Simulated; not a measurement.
For BN (model structure, started from the HgO type, P6/mmm, No. 191, 2 atoms in the primitive cell; relaxed to straight B–N chains along c, with a the distance between neighbouring chains), PBE (plane waves, PAW) gives:

```
Quantity                               Value
------------------------------  ------------
equilibrium lattice constant a       4.546 Å
lattice parameter c                  2.622 Å
cohesive energy                 6.21 eV/atom
```

Problem. What does r²SCAN (plane waves, PAW) give for the same quantities?

Solution. 
- lattice constant a: 3.897 Å (shrinks by 14 %)
- lattice parameter c: 2.607 Å (decreases by 0.6 %)
- cohesive energy: 5.99 eV/atom (drops by 0.22 eV/atom)

Changes are worked out from the printed values. The chains attract each other only weakly, and neither level has a dispersion correction here: PBE lacks long-range dispersion and r²SCAN holds only its medium-range part, so a is far less certain than c at both levels.

Unless a cell is named, each level is at its own relaxed cell (PBE 23.46, r²SCAN 17.14 Å³/atom).

The program's density-functional and Hartree–Fock values are scalar-relativistic unless marked +SOC, with PAW data made under PBE.

A model structure was made by putting elements into a prototype or built by hand; it is no filed structure, need not be a known phase, and can be a saddle point held by its symmetry.
